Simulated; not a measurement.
Most stable of the computed structures of the (111)A surface of zinc-blende InP (In plane on top) against the chemical potentials. Δμ(H) counts from half an H2 molecule at 0 K; Δμ(In) runs from -0.49 eV (P-rich) to 0 (In-rich), a span set by the bulk's formation energy. Candidates: P trimer, 2x2; 2x2 cell from a buckled start; H on every top atom; 2x2 In vacancy; 2x2 with 3 H on 4 top atoms; 2x2 with 1 H on 4 top atoms; In trimer, 2x2; 2x2 with 2 H on 4 top atoms; ideal In-terminated 1x1; 2x2 P adatom at T4; 2x2 In adatom at T4; 2x2 P adatom at H3; 2x2 P adatom at T1; 2x2 In adatom at H3; 2x2 In adatom at T1. Reservoirs: In: tetragonal indium, P: black phosphorus. These are constructed structures in small cells; real faces may alloy, dewet or reconstruct in larger ones, and not all known structures of the face are among them. Slabs of about 14 Å, Fermi-Dirac smearing of 0.025 eV. Bottom of the slabs: H caps. Relaxed from the named starts with such symmetry as they have, on meshes of like density; energies extrapolated to zero smearing; spin only where a row says so; no spin-orbit coupling, no U. Brackets mark spin-polarised runs, whose order is one that fits the cell.

These are PBE (plane waves to 420 eV, PAW) values and carry that method's errors.

| Δμ(H) (eV) | Δμ(In) = -0.49 eV | Δμ(In) = -0.36 eV | Δμ(In) = -0.24 eV | Δμ(In) = -0.12 eV | Δμ(In) = 0.00 eV |
|---|---|---|---|---|---|
| -2.0 | P trimer, 2x2 | P trimer, 2x2 | 2x2 In vacancy | 2x2 In vacancy | (withheld) |
| -1.5 | P trimer, 2x2 | P trimer, 2x2 | 2x2 In vacancy | 2x2 In vacancy | (withheld) |
| -1.0 | P trimer, 2x2 | P trimer, 2x2 | 2x2 In vacancy | 2x2 In vacancy | 2x2 In vacancy |
| -0.5 | P trimer, 2x2 | P trimer, 2x2 | 2x2 In vacancy | 2x2 In vacancy | (withheld) |
| 0.0 | P trimer, 2x2 | 2x2 with 3 H on 4 top atoms | 2x2 with 3 H on 4 top atoms | 2x2 with 3 H on 4 top atoms | 2x2 with 3 H on 4 top atoms |

Question: Complete the blanks.

Answer: 
- -2.0, Δμ(In) = 0.00 eV: 2x2 In vacancy
- -1.5, Δμ(In) = 0.00 eV: 2x2 In vacancy
- -0.5, Δμ(In) = 0.00 eV: 2x2 In vacancy
